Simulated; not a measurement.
Take BAs in the zinc blende structure (space group F-43m, No. 216; a = 4.809 Å) as the base.

Computed with Kohn–Sham DFT with the PBE functional, run with PAW and 420 eV plane waves, no spin-orbit coupling, earlier PAW set.

One change was made to it. Results:

The volume per atom grows by 9.809 Å³ (13.91 Å³ → 23.71 Å³); the band gap drops by 1.05 eV to 0.16 eV; the width of the top valence band shrinks by 1.95 eV to 3.12 eV; the gap character changes from indirect, Γ → Γ–X (82 % along) to direct at Γ.

Question: Which of these changes matches the shifts?
A) As → Br
B) As → N
C) B → Ga

Answer: C, B → Ga. For comparison, the band gap in the other runs: As → Br gives 0.82 eV; As → N gives 4.46 eV.

Stability against distortions was not tested. As relaxed here, BBr is a hypothetical phase, not in the database extracts checked. The zero or small gap of GaAs can change with the level of theory.
